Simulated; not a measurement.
A structure of bcc Mo (1 1 1) on antifluorite Mg2Si (1 1 1) (film strained to the substrate, started from cuts of the bulks and a machine-learned relaxation) off equilibrium:

```
CELL_PARAMETERS angstrom
      4.49964     0.00016    -0.05368
     -2.25038     3.89599    -0.04863
     -2.01381    -0.86249    22.78202
ATOMIC_POSITIONS crystal
  Mg 0.73915 0.36200 0.01722
  Mg 0.45753 0.71978 0.09702
  Mg 0.17261 0.07475 0.17284
  Mg 0.89240 0.43353 0.25283
  Mg 0.61171 0.79326 0.33565
  Mg 0.33266 0.15428 0.41569
  Mg 0.05077 0.51565 0.49149
  Mg 0.77233 0.87854 0.57143
  Si 0.09148 0.03763 0.04646
  Si 0.53360 0.75447 0.21432
  Si 0.97083 0.47306 0.37418
  Si 0.41881 0.20071 0.54214
  Mo 0.49631 0.24262 0.65499
  Mo 0.13572 0.56123 0.61527
  Mo 0.21556 0.60236 0.73249
  Mo 0.85732 0.92289 0.69609
  Mo 0.93641 0.96257 0.81289
  Mo 0.57813 0.28347 0.77572
  Mo 0.65670 0.32209 0.89253
  Mo 0.29919 0.64369 0.85614
  Mo 0.37708 0.68151 0.97336
  Mo 0.01803 0.00278 0.93362
```

These are PBE (plane waves to 420 eV, PAW) values and carry that method's errors. No spin–orbit coupling; the runs are not spin-polarised. Its k-point mesh 8×8×1, Fermi–Dirac width 0.05 eV.

What forces act on the atoms (eV/Å, in the order given), and what is the pressure?


| atom | Fx | Fy | Fz |
|---|---|---|---|
| Mg1 | -0.002 | -0.004 | -0.079 |
| Mg2 | 0.009 | 0.004 | 0.116 |
| Mg3 | -0.003 | 0.002 | -0.006 |
| Mg4 | -0.002 | 0.009 | 0.019 |
| Mg5 | 0.001 | 0.008 | -0.017 |
| Mg6 | 0.002 | 0.011 | 0.006 |
| Mg7 | -0.004 | -0.002 | -0.105 |
| Mg8 | 0.003 | -0.001 | 0.074 |
| Si9 | -0.004 | -0.006 | 0.048 |
| Si10 | 0.006 | 0.015 | -0.025 |
| Si11 | -0.004 | 0.006 | 0.027 |
| Si12 | 0.000 | 0.002 | -0.051 |
| Mo13 | -0.003 | -0.023 | -0.052 |
| Mo14 | -0.001 | 0.009 | 0.036 |
| Mo15 | 0.001 | -0.012 | 0.092 |
| Mo16 | -0.002 | 0.002 | 0.003 |
| Mo17 | -0.008 | -0.015 | 0.071 |
| Mo18 | 0.012 | 0.002 | -0.069 |
| Mo19 | 0.005 | 0.008 | -0.001 |
| Mo20 | -0.008 | -0.009 | -0.094 |
| Mo21 | 0.001 | 0.008 | -0.045 |
| Mo22 | 0.000 | -0.014 | 0.053 |

Pressure: -0.37 GPa.
